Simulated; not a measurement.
**IrO2: element substitutions**

Take IrO$_{2}$ in the rutile structure (space group P4_2/mnm, No. 136; a = 4.529 Å, c = 3.180 Å) as the base.

Each row replaces one element on all its sites; cell and atoms are relaxed.

Computed with DFT with PBE, PAW potentials and a 420 eV plane-wave cutoff, without spin-orbit coupling, earlier PAW set.

### Question
Only one of these has a band gap. Which?
A. O → S
B. Ir → Se
C. Ir → Sn

### Answer
C, Ir → Sn. Computed: O → S: zero; Ir → Se: zero; Ir → Sn: 0.68 eV

No phonon test of stability was made. As relaxed here, IrS2 and SeO2 are hypothetical phases, not in the database extracts checked. No Hubbard U is applied, and correlation can decide whether such a compound is a metal. All final runs are without spin polarisation. IrS2 has a high density of states at the Fermi level and may be magnetic at this level. The zero or small gap of SeO2 can change with the level of theory.
